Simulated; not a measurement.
Consider this model of amorphous Ge₁₂Sb₁₂Te₃₀Ga₃. The frame is taken from the quench, at a set temperature of 300 K (mean kinetic temperature of the stretch 313 K), run with the CHGNet potential and a short-range wall. The volume is set by the preparation, not predicted. It is a model cell: composition and starting density were chosen by hand, and all elements were melted together. The stretch lasted under a few ps.

```
CELL_PARAMETERS angstrom
     12.22456     0.00000     0.00000
      0.00000    12.22456     0.00000
      0.00000     0.00000    12.22456
ATOMIC_POSITIONS crystal
  Ge 0.78574 0.79742 0.67030
  Ge 0.68083 0.07171 0.20304
  Ge 0.61342 0.61172 0.92422
  Ge 0.16878 0.62678 0.87434
  Ge 0.20345 0.35632 0.24497
  Ge 0.62899 0.00479 0.54965
  Ge 0.40718 0.29015 0.64887
  Ge 0.28682 0.35967 0.94029
  Ge 0.39450 0.58724 0.60118
  Ge 0.18581 0.08828 0.43816
  Ge 0.52454 0.38704 0.38052
  Ge 0.75272 0.54892 0.07473
  Sb 0.80932 0.70191 0.45253
  Sb 0.87724 0.72457 0.98688
  Sb 0.91517 0.03416 0.41421
  Sb 0.98976 0.23159 0.99102
  Sb 0.00148 0.58830 0.16209
  Sb 0.21085 0.11616 0.77682
  Sb 0.79997 0.11011 0.72397
  Sb 0.84409 0.47041 0.49422
  Sb 0.51514 0.32237 0.94825
  Sb 0.19699 0.89006 0.56644
  Sb 0.03658 0.88490 0.08537
  Sb 0.65229 0.31831 0.63705
  Te 0.50864 0.25371 0.16326
  Te 0.64657 0.82561 0.85486
  Te 0.06210 0.49587 0.37837
  Te 0.35033 0.25953 0.42421
  Te 0.38983 0.46383 0.11751
  Te 0.65502 0.57850 0.59976
  Te 0.49844 0.82470 0.57986
  Te 0.19456 0.15526 0.12584
  Te 0.18113 0.65417 0.61057
  Te 0.94058 0.66101 0.76415
  Te 0.22160 0.72029 0.11269
  Te 0.96386 0.95939 0.63641
  Te 0.19038 0.88734 0.89278
  Te 0.41968 0.60679 0.37606
  Te 0.07069 0.46318 0.96454
  Te 0.39384 0.58657 0.82752
  Te 0.53391 0.08274 0.91447
  Te 0.88484 0.31170 0.71443
  Te 0.84891 0.99248 0.95729
  Te 0.42667 0.05522 0.66019
  Te 0.76046 0.33179 0.00120
  Te 0.69409 0.19251 0.42726
  Te 0.87357 0.18865 0.18038
  Te 0.99360 0.78480 0.31000
  Te 0.56572 0.78642 0.08209
  Te 0.19726 0.32975 0.71064
  Te 0.03171 0.23860 0.43943
  Te 0.39317 0.00828 0.30172
  Te 0.71814 0.51643 0.29600
  Te 0.71566 0.90345 0.34258
  Ga 0.38407 0.86545 0.14843
  Ga 0.33516 0.80247 0.42615
  Ga 0.32884 0.05539 0.95916
```

These are PBE-D3(BJ), scalar-relativistic without spin-orbit coupling, PAW (unnamed code default set, large-core Te) (plane waves to 420 eV) values and carry that method's errors. Sampling: one k-point at (1/4, 1/4, 1/4); Fermi-Dirac width 0.05 eV; collinear spin, started from a total moment of 1 μB (the moments died out). One k-point is coarse where levels lie close to the Fermi energy, as here: forces can move by some tenths of an eV/Å on a denser mesh.

Question: What static pressure (without the ions' kinetic part) does the frame have on this sampling and cutoff?

Answer: -0.06 GPa

Question: Which atoms bear the largest forces, and how large is the r.m.s. force component?

Answer: Ge4 (1.81 eV/Å along [0.45, 0.81, -0.37]), Te47 (1.68 eV/Å along [-0.10, 0.06, 0.99]), Sb21 (1.41 eV/Å along [0.48, -0.16, -0.86]), Sb16 (1.37 eV/Å along [0.42, -0.58, -0.69]), Sb19 (1.36 eV/Å along [-0.53, -0.77, 0.35]), Te50 (1.30 eV/Å along [-0.18, 0.95, -0.25]), Te39 (1.19 eV/Å along [-0.44, -0.82, 0.36]), Te31 (1.15 eV/Å along [-0.22, -0.95, 0.23]). The r.m.s. component is 0.47 eV/Å.
